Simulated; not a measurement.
Take Zr$_{2}$C (space group P4/nmm, No. 129; a = 3.606 Å, c = 6.903 Å; a hypothetical phase, not in the database extracts checked) as the base.

Structures relaxed with PBE-D3(BJ), scalar-relativistic without spin-orbit coupling.

Base:

Simulated powder pattern, Cu Kα1, λ = 1.54056 Å (kinematic, ideal powder, no thermal factors, no anomalous dispersion; the 8 strongest lines at most, above 2 %, up to 2θ = 90°):

| 2θ (°) | I/Imax (%) | hkl |
|---|---|---|
| 27.89 | 28 | (101) |
| 35.99 | 37 | (102) |
| 37.58 | 100 | (111) |
| 39.12 | 25 | (003) |
| 44.12 | 30 | (112) |
| 50.59 | 32 | (200) |
| 65.23 | 25 | (114) |
| 65.75 | 21 | (203) |

Now apply this change: the cell is scaled by 0.9770 in all directions; the atoms relax in the strained cell.

Task: Predict the new powder pattern.

Result: 
Simulated powder pattern, Cu Kα1, λ = 1.54056 Å (kinematic, ideal powder, no thermal factors, no anomalous dispersion; the 8 strongest lines at most, above 2 %, up to 2θ = 90°):

| 2θ (°) | d (Å) | I/Imax (%) | hkl |
|---|---|---|---|
| 28.56 | 3.122 | 28 | (101) |
| 36.87 | 2.436 | 37 | (102) |
| 38.50 | 2.337 | 100 | (111) |
| 40.08 | 2.248 | 25 | (003) |
| 45.22 | 2.004 | 29 | (112) |
| 51.87 | 1.761 | 32 | (200) |
| 66.96 | 1.396 | 24 | (114) |
| 67.50 | 1.386 | 21 | (203) |

The indices refer to the base's conventional cell; one index is shown for lines that coincide.

No phonon test of stability was made. All final runs are without spin polarisation. The program warned that a D3 coordination switch lies within reach, so dispersion energies are less smooth here.
